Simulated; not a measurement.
zinc blende GaP, (110) cell, on its own PBE lattice.

```xyz
4
Lattice="3.8939 0.0000 0.0000 0.0000 5.5049 0.0000 0.0000 0.0000 3.8939" Properties=species:S:1:pos:R:3 pbc="T T T"
Ga     0.0000     0.0000     0.0000
P      1.9469     1.3762     0.0000
Ga     1.9469     2.7525     1.9469
P      0.0000     4.1287     1.9469
```

Values marked by level come from PBE (plane waves to 420 eV, PAW); r2SCAN (plane waves to 500 eV, PAW); PBE with spin-orbit coupling (plane waves to 420 eV, PAW); HSE06 (plane waves to 420 eV, PAW); HSE06 with spin-orbit coupling (plane waves to 420 eV, PAW). Geometries and values that name no level are of the first. Values not marked SOC have no spin–orbit coupling; PBE gaps are too small against experiment. Its k-point mesh 8×6×8, Fermi–Dirac width 0.01 eV. HSE06 ran on meshes of its own (5×4×5, 4×3×4); its edges and gaps are taken over the mesh and over extra points off it, mostly where PBE has its edges.

All levels ran on one geometry.

| level | mesh | gap (eV) | valence edge over the mean potential (eV) | conduction edge (eV) |
|---|---|---|---|---|
| PBE | 8×6×8 | 1.58 | 3.36 | 4.94 |
| r2SCAN | 8×6×8 | 1.89 | 3.17 | 5.06 |
| HSE06 | 5×4×5 | … | … | … |
| PBE+SOC | 8×6×8 | 1.55 | 3.39 | 4.94 |
| HSE06+SOC | 4×3×4 | … | … | … |

Q: Fill in the missing entries.

A: 
- HSE06, gap (eV): 2.32
- HSE06, valence edge over the mean potential (eV): 2.93
- HSE06, conduction edge (eV): 5.26
- HSE06+SOC, gap (eV): 2.32
- HSE06+SOC, valence edge over the mean potential (eV): 2.97
- HSE06+SOC, conduction edge (eV): 5.28

Q: How far does the split-off band lie under the valence top at Γ?

A: 0.08 eV (PBE+SOC), 0.10 eV (HSE06+SOC).
